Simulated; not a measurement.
# Amorphous Si₂₄O₄₉Ag₂

The cell was made by melting and quenching with the CHGNet potential and then relaxed with DFT. O atoms were pushed apart under 1.9 Å during the dynamics, to hinder bonds among them. The hot cell started wider than the set density and was brought back towards it in steps. It is the lowest in DFT energy of 2 quenches. It is a model cell: composition and starting density were chosen by hand, and all elements were melted together. No dispersion term was used.

Methods: PBE, scalar-relativistic without spin-orbit coupling; r2SCAN, scalar-relativistic without spin-orbit coupling; HSE06, scalar-relativistic without spin-orbit coupling. Geometry, pressure, stress and energy are those of the PBE run. Its sampling: a 2×2×2 Γ-centred mesh; Fermi-Dirac width 0.02 eV; no spin polarisation. Other functionals are single points at the zone centre (r2SCAN at 500 eV; exact exchange cut at the cell's faces), free to take moments where seeds were set. At PBE the levels at the filled edge of the gap are localised (band-tail or defect states), and the nearest spread-out levels lie 4.4 eV apart at the zone centre.

Number of atoms in the cell: 75
Density (volume relaxed, without dispersion): 2.47 g/cm³
Volume per atom: 15.02 Å³
Pressure on a 2×2×2 Γ-centred mesh: 0.03 GPa
Largest force and stress component on that mesh (the relaxation ran on the zone centre alone): 0.02 eV/Å and 0.0 GPa
Energy relative to alpha cristobalite + Ag2O (Pn-3m) (lowest mix at this level among the phases computed, not always the ambient ones): 0.085 eV/atom
Level gap on a 2×2×2 Γ-centred mesh (PBE): 2.87 eV
Level gap at the zone centre (PBE): 2.87 eV
Level gap at the zone centre (r2SCAN): 3.34 eV
Level gap at the zone centre (HSE06): 4.48 eV

Neighbours within Si-Si 2.60 Å, Si-O 1.90 Å, Si-Ag 2.82 Å, O-O 1.58 Å, O-Ag 2.53 Å, Ag-Ag 3.19 Å count as bonded. Two cations that share two anions don't count as bonded, nor two that share one unless they lie closer than Si-Si 2.38 Å, Si-Ag 2.74 Å, Ag-Ag 3.10 Å.

The mean coordination of Si by anions is 4.00 (24 with 4). The mean coordination of O comes out as 2.02 (48 with 2, 1 with 3) and the mean coordination of Ag by anions comes out as 1.50 (1 with 1, 1 with 2); 2 close contacts or bonds to cations besides. The mean Si-O bond is 1.637 Å (spread 0.020 Å, 96 counted) and the mean O-Ag bond is 2.136 Å (spread 0.082 Å, 3 counted).

Its density started from a set value of 2.45 g/cm³. The quench (nominally 400 K/ps over its main leg) was far faster than any real one, so the model tends to hold more defects than a real film. Values belong to this one cell and scatter from quench to quench. Volume and shape were free in the relaxation.
